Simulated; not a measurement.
S interstitial in fcc Ir. Method: PBE, PAW (plane waves to 420 eV).

The input as run:

Input:
```yaml
crystal:
  lattice:
    - [7.74196598, 0.0, 0.0]
    - [0.0, 7.74196598, 0.0]
    - [0.0, 0.0, 7.74196598]
  atoms:
    - { symbol: Ir, position: [0.0, 0.0, 0.0] }
    - { symbol: Ir, position: [0.0, 0.25, 0.25] }
    - { symbol: Ir, position: [0.25, 0.0, 0.25] }
    - { symbol: Ir, position: [0.25, 0.25, 0.0] }
    - { symbol: Ir, position: [0.0, 0.0, 0.5] }
    - { symbol: Ir, position: [0.0, 0.25, 0.75] }
    - { symbol: Ir, position: [0.25, 0.0, 0.75] }
    - { symbol: Ir, position: [0.25, 0.25, 0.5] }
    - { symbol: Ir, position: [0.0, 0.5, 0.0] }
    - { symbol: Ir, position: [0.0, 0.75, 0.25] }
    - { symbol: Ir, position: [0.25, 0.5, 0.25] }
    - { symbol: Ir, position: [0.25, 0.75, 0.0] }
    - { symbol: Ir, position: [0.0, 0.5, 0.5] }
    - { symbol: Ir, position: [0.0, 0.75, 0.75] }
    - { symbol: Ir, position: [0.25, 0.5, 0.75] }
    - { symbol: Ir, position: [0.25, 0.75, 0.5] }
    - { symbol: Ir, position: [0.5, 0.0, 0.0] }
    - { symbol: Ir, position: [0.5, 0.25, 0.25] }
    - { symbol: Ir, position: [0.75, 0.0, 0.25] }
    - { symbol: Ir, position: [0.75, 0.25, 0.0] }
    - { symbol: Ir, position: [0.5, 0.0, 0.5] }
    - { symbol: Ir, position: [0.5, 0.25, 0.75] }
    - { symbol: Ir, position: [0.75, 0.0, 0.75] }
    - { symbol: Ir, position: [0.75, 0.25, 0.5] }
    - { symbol: Ir, position: [0.5, 0.5, 0.0] }
    - { symbol: Ir, position: [0.5, 0.75, 0.25] }
    - { symbol: Ir, position: [0.75, 0.5, 0.25] }
    - { symbol: Ir, position: [0.75, 0.75, 0.0] }
    - { symbol: Ir, position: [0.5, 0.5, 0.5] }
    - { symbol: Ir, position: [0.5, 0.75, 0.75] }
    - { symbol: Ir, position: [0.75, 0.5, 0.75] }
    - { symbol: Ir, position: [0.75, 0.75, 0.5] }
    - { symbol: S, position: [0.25, 0.25, 0.25] }
  host:
    repeats: [2, 2, 2]
    atoms:
      - { symbol: Ir, position: [0.0, 0.0, 0.0] }
      - { symbol: Ir, position: [0.0, 0.5, 0.5] }
      - { symbol: Ir, position: [0.5, 0.0, 0.5] }
      - { symbol: Ir, position: [0.5, 0.5, 0.0] }
basis:
  ecutwfc: 420
  ecutrho_ratio: 4
  xc_grid: 2
kpoints:
  mp_grid: { grid: [6, 6, 6], shift: [0.5, 0.5, 0.5] }
hamiltonian:
  xc: pbe
  dispersion: none
  pseudopotentials: { kind: paw }
scf:
  n_extra_bands: 65
  occupations: { method: fermi_dirac, width: 0.05 }
relax:
  f_tol: 0.02
  max_steps: 90
checkpoint:
  write: qp0m0.run
  write_every: 1000
output:
  forces: true
```

Output (later SCF tables left out, long numbers rounded):

```
Relaxation: its limit of steps is 90 (relax.max_steps)
WARN dft: RAYON_NUM_THREADS=8 ignored (pool sized by the plan → 8); use --threads N
Pseudopotentials: kind: paw
Pseudopotential: Ir, paw, valence charge 17
Pseudopotential: S, paw, valence charge 6
Functional definition: PBE
Crystal: 33 atoms, lattice volume = 464.038 Å³
Basis set: ecut = 420 eV, 9045 PW (Γ), exchange–correlation on 108×108×108 points (8 copies of the dense FFT grid, shifted against one another)
Bands: 340, of which v1, the nominal top of the filled ones, is band 275 counted from 1 (274 counted from 0)
Symmetry: 48 space group operations
Space group: Pm-3m (ITA 221), of the structure as read, at distance tolerance 7.7e-5 Å
k-points: 10 of 216
Initial density: superposition of atomic densities (neutral atoms: chi_scale 0, normalization atom), corrected by the library's trained network
Initial wavefunctions: pseudopotential atomic-orbital guess
Eigensolver: davidson
Functional: x = pbe(κ = 0.804, μ = 0.219515), c = pbe(β = 0.066725)
SCF iter   1: F=—  HF=-382820.486653 eV  |F-HF|=—  |Δ(HF+E_count)|=         —  Δρ=8.39e-3  dr2=4.04e-1  ethr=1.77e-3  ⟨swp⟩=5.1  Hψ=11846  notcnv=0  defer=152
all-band conjugate gradients solve this SCF's bands
preconditioner: auto → Kerker (q_TF=auto, 2.807 Å⁻¹)
SCF iter   2: F=—  HF=-382820.455523 eV  |F-HF|=—  |Δ(HF+E_count)|=   3.11e-2  Δρ=4.56e-3  dr2=1.34e-1  ethr=7.35e-5  ⟨swp⟩=1.3  Hψ=3913  notcnv=0  defer=324
SCF iter   3: F=—  HF=-382820.453147 eV  |F-HF|=—  |Δ(HF+E_count)|=   2.38e-3  Δρ=4.99e-4  dr2=3.60e-3  ethr=2.44e-5  ⟨swp⟩=2.0  Hψ=3775  notcnv=0  defer=324
SCF iter   4: F=—  HF=-382820.454306 eV  |F-HF|=—  |Δ(HF+E_count)|=   1.16e-3  Δρ=1.66e-4  dr2=3.14e-4  ethr=6.54e-7  ⟨swp⟩=2.0  Hψ=4268  notcnv=0  defer=324
iter 5 did not close the SCF: its close was put off for the readings that it lacked (scf_convergence_deferred on its scf_iter line)
SCF iter   5: F=-382820.454246 eV  HF=-382820.454250 eV  |F-HF|=4.04e-6  |Δ(HF+E_count)|=   5.57e-5  Δρ=3.80e-5  dr2=8.06e-6  ethr=5.72e-8  ⟨swp⟩=2.0  Hψ=4485  notcnv=0  defer=324
SCF iter   6: F=-382820.454249 eV  HF=-382820.454250 eV  |F-HF|=2.75e-7  |Δ(HF+E_count)|=   3.61e-7  Δρ=7.24e-6  dr2=4.34e-7  ethr=1.47e-9  ⟨swp⟩=2.0  Hψ=9053  notcnv=0
SCF 1 converged in 6 iterations: F = -382820.454249 eV  dr2 = 4.34e-7
relax step   1: F+E_penalty+E_count = -382820.45424929 eV  Δ(F+E_penalty+E_count) = +0.000e0 eV  max|allowed force component| = 1.110e1 eV/Å  Δτ_max = 0.0000 Å  (6 SCF iters, dr2 threshold 1.00e-5 eV, accepted)
relax step   2: F+E_penalty+E_count = -382827.07842671 eV  Δ(F+E_penalty+E_count) = -6.624e0 eV  max|allowed force component| = 6.190e-1 eV/Å  Δτ_max = 0.1972 Å  (6 SCF iters, dr2 threshold 1.00e-4 eV, accepted)
relax step   3: F+E_penalty+E_count = -382827.27622439 eV  Δ(F+E_penalty+E_count) = -1.978e-1 eV  max|allowed force component| = 2.040e-1 eV/Å  Δτ_max = 0.0256 Å  (6 SCF iters, dr2 threshold 2.39e-5 eV, accepted)
relax step   4: F+E_penalty+E_count = -382827.29021109 eV  Δ(F+E_penalty+E_count) = -1.399e-2 eV  max|allowed force component| = 1.357e-2 eV/Å  Δτ_max = 0.0093 Å  (6 SCF iters, dr2 threshold 2.60e-6 eV, accepted)
relax step   5: F+E_penalty+E_count = -382827.29021109 eV  Δ(F+E_penalty+E_count) = -1.048e-9 eV  max|allowed force component| = 1.357e-2 eV/Å  Δτ_max = 0.0000 Å  (7 SCF iters, accepted)
the relaxation is at rest under the 48 symmetry operations that the run kept from its start: a minimum is not shown …
SCF converged after 7 iterations
Stability not checked: this state was not tested for a lower state beside it, because too few of the mixer's solves of this state at the end of the SCF gave a …
Free energy (F): -382827.290211 eV
Harris-Foulkes:  -382827.290211 eV  (|F-HF|=1.16e-10)
Internal energy: -382827.036486 eV  (E = F + TS)
E sigma→0 (E₀):  -382827.163348 eV
Entropy (-TS):   -0.253725 eV (-7.689 meV/atom)
Fermi energy:    25.610846 eV
--- Per-component energies (eV) ---
  E_band       = -2667.610944
  E_kinetic    = 20096.894503
  E_local      = -34805.450094  (includes V_loc(G=0)·N_el)
  E_nonlocal   = 2357.194899
  E_hartree    = 13414.875004
  E_xc         = -8688.911430
  E_vxc        = -9713.493477  (∫ρ·V_xc dr)
  E_paw        = -295755.326110  (= ΣΔE_a)
  E_vpaw       = -7432.508646  (= ΣTr[D̂ρ^β])
  E_aug_tail   = 0.001867  (compensation charges beyond the density's cutoff)
  E_ewald      = -79446.315126
  E_smearing   = -0.253725  (= −TS)
  E_closure    = 0.000000  (closes the sum)
  Σ components = -382827.290211   (vs F -382827.290211, Δ=0.00e0)
  [band-id]    e_kinetic+e_local+e_nonlocal+2·e_hartree+e_vxc+e_vpaw+e_augmentation_tail = -2667.610939   (vs E_band -2667.610944, Δ=5.65e-6)
--- Forces (eV/Å), atoms counted from 1 ---
  atom   1  Ir    -0.00506263    -0.00506263    -0.00506263
  atom   2  Ir    -0.01357227     0.00000000    -0.00000000
  atom   3  Ir    -0.00000000    -0.01357227     0.00000000
  atom   4  Ir     0.00000000     0.00000000    -0.01357227
  atom   5  Ir    -0.00506263    -0.00506263     0.00506263
  atom   6  Ir    -0.00056812     0.00000000     0.00000000
  atom   7  Ir     0.00000000    -0.00056812     0.00000000
  atom   8  Ir     0.00000000     0.00000000     0.01357227
  atom   9  Ir    -0.00506263     0.00506263    -0.00506263
  atom  10  Ir    -0.00056812    -0.00000000    -0.00000000
  atom  11  Ir     0.00000000     0.01357227     0.00000000
  atom  12  Ir     0.00000000     0.00000000    -0.00056812
  atom  13  Ir    -0.00506263     0.00506263     0.00506263
  atom  14  Ir    -0.01342035     0.00000000     0.00000000
  atom  15  Ir    -0.00000000     0.00056812     0.00000000
  atom  16  Ir     0.00000000     0.00000000     0.00056812
  atom  17  Ir     0.00506263    -0.00506263    -0.00506263
  atom  18  Ir     0.01357227    -0.00000000     0.00000000
  atom  19  Ir     0.00000000    -0.00056812     0.00000000
  atom  20  Ir     0.00000000     0.00000000    -0.00056812
  atom  21  Ir     0.00506263    -0.00506263     0.00506263
  atom  22  Ir     0.00056812     0.00000000     0.00000000
  atom  23  Ir    -0.00000000    -0.01342035     0.00000000
  atom  24  Ir     0.00000000     0.00000000     0.00056812
  atom  25  Ir     0.00506263     0.00506263    -0.00506263
  atom  26  Ir     0.00056812     0.00000000     0.00000000
  atom  27  Ir    -0.00000000     0.00056812     0.00000000
  atom  28  Ir     0.00000000     0.00000000    -0.01342035
  atom  29  Ir     0.00506263     0.00506263     0.00506263
  atom  30  Ir     0.01342035     0.00000000     0.00000000
  atom  31  Ir     0.00000000     0.01342035     0.00000000
  atom  32  Ir    -0.00000000     0.00000000     0.01342035
  atom  33  S     -0.00000000     0.00000000    -0.00000000
  max |Σ_I F_I| component: 3.47e-17 eV/Å
--- Band table ---
  band table: none
--- Relaxed structure (5 steps of the walk, 5 accepted, 0 SCFs on fresh bases) ---
  F+E_penalty+E_count = -382827.29021109 eV   max|allowed force component| = 1.357e-2 eV/Å
  atoms:
    - { symbol: Ir, position: [-0.001899, -0.001899, -0.001899] }
    - { symbol: Ir, position: [-0.029588, 0.25, 0.25] }
    - { symbol: Ir, position: [0.25, -0.029588, 0.25] }
    - { symbol: Ir, position: [0.25, 0.25, -0.029588] }
    - { symbol: Ir, position: [-0.001899, -0.001899, 0.501899] }
    - { symbol: Ir, position: [-0.007476, 0.25, 0.75] }
    - { symbol: Ir, position: [0.25, -0.007476, 0.75] }
    - { symbol: Ir, position: [0.25, 0.25, 0.529588] }
    - { symbol: Ir, position: [-0.001899, 0.501899, -0.001899] }
    - { symbol: Ir, position: [-0.007476, 0.75, 0.25] }
    - { symbol: Ir, position: [0.25, 0.529588, 0.25] }
    - { symbol: Ir, position: [0.25, 0.75, -0.007476] }
    - { symbol: Ir, position: [-0.001899, 0.501899, 0.501899] }
    - { symbol: Ir, position: [-0.001285, 0.75, 0.75] }
    - { symbol: Ir, position: [0.25, 0.507476, 0.75] }
    - { symbol: Ir, position: [0.25, 0.75, 0.507476] }
    - { symbol: Ir, position: [0.501899, -0.001899, -0.001899] }
    - { symbol: Ir, position: [0.529588, 0.25, 0.25] }
    - { symbol: Ir, position: [0.75, -0.007476, 0.25] }
    - { symbol: Ir, position: [0.75, 0.25, -0.007476] }
    - { symbol: Ir, position: [0.501899, -0.001899, 0.501899] }
    - { symbol: Ir, position: [0.507476, 0.25, 0.75] }
    - { symbol: Ir, position: [0.75, -0.001285, 0.75] }
    - { symbol: Ir, position: [0.75, 0.25, 0.507476] }
    - { symbol: Ir, position: [0.501899, 0.501899, -0.001899] }
    - { symbol: Ir, position: [0.507476, 0.75, 0.25] }
    - { symbol: Ir, position: [0.75, 0.507476, 0.25] }
    - { symbol: Ir, position: [0.75, 0.75, -0.001285] }
    - { symbol: Ir, position: [0.501899, 0.501899, 0.501899] }
    - { symbol: Ir, position: [0.501285, 0.75, 0.75] }
    - { symbol: Ir, position: [0.75, 0.501285, 0.75] }
    - { symbol: Ir, position: [0.75, 0.75, 0.501285] }
    - { symbol: S, position: [0.25, 0.25, 0.25] }
```
